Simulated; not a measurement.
A 192-atom cell of Al vacancy + 1 H in wurtzite AlN, charge −1, off equilibrium (a step of a relaxation). Calculation: PBE, PAW (plane waves to 420 eV). Γ-point k-points, spin-polarised from a moment of 1 μB. The relaxation began from the geometry relaxed at the charge before, with small random moves. Other starts of this defect can end lower.

```
192
Lattice="12.521 0.000 0.000 0.000 10.844 0.000 0.000 0.000 15.054" Properties=species:S:1:pos:R:3 pbc="T T T"
Al     0.006     3.591     2.465
Al     1.567     0.896     2.521
Al     1.600     4.516     5.023
N     -0.001     1.808     1.907
N      0.011     3.687     4.381
N      1.739     0.800     4.348
N      1.563     4.518     1.881
Al    -0.004     1.804     9.921
Al    -0.018     3.611     7.534
Al     1.549     0.935     7.523
Al     1.564     4.526    10.030
N     -0.005     1.805     7.232
N     -0.001     3.666     9.464
N      1.603     0.883     9.460
N      1.572     4.536     6.925
Al     0.000     1.800    15.034
Al     0.001     3.605    12.508
Al     1.556     0.906    12.512
Al     1.562     4.519    15.031
N      0.000     1.807    11.911
N     -0.002     3.617    14.437
N      1.564     0.905    14.434
N      1.571     4.520    11.943
Al    -0.001     7.237     5.005
Al     0.001     9.040     2.491
Al     1.560     6.321     2.493
Al     1.569     9.971     5.019
N      0.001     7.223     1.897
N     -0.006     9.012     4.415
N      1.563     6.320     4.406
N      1.561     9.931     1.878
Al    -0.002     7.233    10.020
Al     0.002     9.041     7.513
Al     1.564     6.316     7.512
Al     1.569     9.941    10.026
N     -0.001     7.222     6.922
N     -0.003     9.039     9.432
N      1.571     6.333     9.430
N      1.574     9.922     6.918
Al    -0.002     7.231    15.041
Al    -0.002     9.034    12.528
Al     1.565     6.326    12.528
Al     1.562     9.941    15.037
N     -0.002     7.228    11.932
N     -0.003     9.032    14.438
N      1.565     6.329    14.442
N      1.565     9.933    11.945
Al     3.122     1.784     4.992
Al     3.122     3.610     2.492
Al     4.684     0.909     2.502
Al     4.704     4.519     5.006
N      3.131     1.816     1.882
N      3.122     3.617     4.402
N      4.714     0.914     4.418
N      4.695     4.521     1.901
Al     3.136     1.803    10.030
Al     3.129     3.601     7.519
Al     4.694     0.909     7.515
Al     4.696     4.516    10.024
N      3.142     1.824     6.942
N      3.129     3.615     9.435
N      4.705     0.903     9.438
N      4.700     4.521     6.921
Al     3.127     1.807    15.037
Al     3.128     3.617    12.532
Al     4.695     0.902    12.535
Al     4.691     4.520    15.044
N      3.136     1.808    11.946
N      3.133     3.619    14.442
N      4.696     0.903    14.446
N      4.699     4.521    11.939
Al     3.125     7.228     5.006
Al     3.121     9.039     2.505
Al     4.691     6.325     2.501
Al     4.691     9.939     5.000
N      3.127     7.225     1.897
N      3.146     9.008     4.408
N      4.700     6.320     4.408
N      4.689     9.939     1.906
Al     3.131     7.229    10.019
Al     3.121     9.042     7.509
Al     4.695     6.327     7.512
Al     4.697     9.941    10.018
N      3.130     7.225     6.923
N      3.137     9.033     9.427
N      4.697     6.326     9.431
N      4.694     9.943     6.922
Al     3.126     7.228    15.042
Al     3.129     9.038    12.534
Al     4.693     6.325    12.530
Al     4.692     9.937    15.045
N      3.131     7.228    11.936
N      3.133     9.036    14.440
N      4.696     6.324    14.446
N      4.697     9.939    11.938
Al     6.257     1.810     5.012
Al     6.255     3.614     2.496
Al     7.832     0.909     2.503
Al     7.819     4.516     5.004
N      6.258     1.810     1.899
N      6.258     3.615     4.412
N      7.801     0.905     4.413
N      7.825     4.518     1.901
Al     6.257     1.806    10.024
Al     6.257     3.616     7.514
Al     7.831     0.908     7.516
Al     7.822     4.517    10.025
N      6.264     1.808     6.927
N      6.259     3.614     9.437
N      7.815     0.902     9.435
N      7.817     4.522     6.925
Al     6.261     1.804    15.046
Al     6.255     3.616    12.537
Al     7.821     0.907    12.534
Al     7.823     4.519    15.045
N      6.259     1.809    11.945
N      6.261     3.618    14.447
N      7.822     0.903    14.446
N      7.822     4.520    11.940
Al     6.260     7.232     5.001
Al     6.258     9.037     2.497
Al     7.828     6.328     2.499
Al     7.829     9.944     4.999
N      6.260     7.233     1.903
N      6.258     9.033     4.410
N      7.821     6.321     4.414
N      7.825     9.940     1.903
Al     6.261     7.233    10.021
Al     6.261     9.043     7.509
Al     7.825     6.326     7.512
Al     7.824     9.943    10.023
N      6.257     7.232     6.923
N      6.262     9.035     9.428
N      7.822     6.323     9.433
N      7.823     9.941     6.924
Al     6.259     7.231    15.043
Al     6.258     9.037    12.532
Al     7.822     6.327    12.536
Al     7.826     9.942    15.046
N      6.261     7.234    11.938
N      6.258     9.035    14.450
N      7.824     6.327    14.449
N      7.821     9.942    11.936
Al     9.399     1.802     5.017
Al     9.393     3.608     2.485
Al    10.954     0.896     2.513
Al    10.935     4.530     5.030
N      9.387     1.809     1.882
N      9.383     3.613     4.424
N     10.778     0.803     4.365
N     10.956     4.518     1.888
Al     9.385     1.807    10.035
Al     9.382     3.604     7.519
Al    10.958     0.927     7.502
Al    10.951     4.528    10.034
N      9.378     1.805     6.943
N      9.389     3.616     9.439
N     10.916     0.884     9.468
N     10.961     4.527     6.926
Al     9.392     1.804    15.037
Al     9.386     3.613    12.536
Al    10.961     0.906    12.513
Al    10.957     4.517    15.030
N      9.378     1.812    11.950
N      9.387     3.618    14.448
N     10.952     0.903    14.430
N     10.949     4.521    11.948
Al     9.389     7.225     5.010
Al     9.398     9.036     2.505
Al    10.957     6.321     2.496
Al    10.966     9.949     5.016
N      9.391     7.224     1.901
N      9.374     9.007     4.406
N     10.955     6.326     4.413
N     10.959     9.934     1.881
Al     9.386     7.229    10.024
Al     9.399     9.040     7.512
Al    10.956     6.322     7.516
Al    10.947     9.940    10.027
N      9.388     7.223     6.923
N      9.381     9.033     9.430
N     10.949     6.332     9.431
N     10.939     9.929     6.930
Al     9.388     7.231    15.043
Al     9.391     9.037    12.532
Al    10.952     6.329    12.532
Al    10.954     9.938    15.037
N      9.388     7.231    11.940
N      9.387     9.035    14.447
N     10.956     6.329    14.447
N     10.953     9.931    11.939
H      0.002     2.690     4.716
```

### Question
Which atoms (counted from 1) feel the largest forces, and how much energy is released by the end of this relaxation?

### Answer

| atom | Fx | Fy | Fz | size (eV/Å) |
|---|---|---|---|---|
| Al27 | -0.18 | -0.76 | -0.12 | 0.79 |
| Al10 | 0.44 | -0.62 | -0.09 | 0.77 |
| Al48 | 0.13 | 0.54 | 0.49 | 0.74 |
| Al154 | -0.13 | -0.56 | 0.32 | 0.66 |
Relaxation lowers the energy by 0.15 eV.
